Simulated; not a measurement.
Take Ni in the fcc (Cu type) structure (space group Fm-3m, No. 225; a = 3.521 Å; ferromagnetic; relaxed with 0.1 eV smearing) as the base. Axes: x, y, z lie along the cube axes.

Level of theory: PBE (PAW, scalar-relativistic without spin-orbit coupling), earlier PAW set.

For the base:

```
Property                        Result
-----------------------------  -------
Shortest interatomic distance  2.490 Å
```

The change: a pure shear with ε_xy = ε_yx = -0.0093; the atoms relax in the strained cell.

Question: Estimate the effect on the stress.

Answer: The stress (xx, yy, zz, yz, xz, xy; compression positive) comes out as (0.1, 0.1, 0.0, 0.0, 0.0, 2.4) GPa.

Question: Estimate the effect on the shortest interatomic distance.

Answer: The shortest interatomic distance drops by 0.023 Å, from 2.490 Å to 2.467 Å.

Other magnetic orders, which the real material may have, were not ruled out. Stability against distortions was not tested.
